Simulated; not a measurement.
The reference is ZrSiO4 (space group I4_1/amd, No. 141; a = 6.678 Å, c = 6.024 Å).

Structures relaxed with PBE/PAW, no spin-orbit coupling, earlier PAW set.

Base:

Simulated powder pattern, Cu Kα1, λ = 1.54056 Å (kinematic, ideal powder, no thermal factors, no anomalous dispersion; the 10 strongest lines at most, above 2 %, up to 2θ = 90°):

```csv
2θ (°),I/Imax (%),hkl
19.83,42,(101)
26.68,100,(200)
35.32,58,(112)
38.08,13,(220)
43.30,21,(301)
47.23,14,(103)
51.59,15,(321)
52.91,56,(312)
54.96,16,(400)
67.04,18,(332)
```

Perturbation: full substitution Si → Pd; the structure is relaxed again.

After the change:

Simulated powder pattern, Cu Kα1, λ = 1.54056 Å (kinematic, ideal powder, no thermal factors, no anomalous dispersion; the 10 strongest lines at most, above 2 %, up to 2θ = 90°):

```csv
2θ (°),d (Å),I/Imax (%),hkl
26.31,3.385,100,(200)
32.44,2.758,76,(112)
37.55,2.393,22,(220)
50.45,1.808,65,(312)
54.15,1.692,14,(400)
61.18,1.514,12,(420)
61.35,1.510,17,(204)
64.56,1.442,20,(332)
77.15,1.235,12,(512)
89.12,1.098,12,(532)
```

The indices refer to each structure's own conventional cell; one index is shown for lines that coincide.

Whether these cells are dynamically stable was not tested. As relaxed here, ZrPdO4 is a hypothetical phase, not in the database extracts checked. No Hubbard U is applied, and correlation can decide whether such a compound is a metal. All final runs are without spin polarisation.
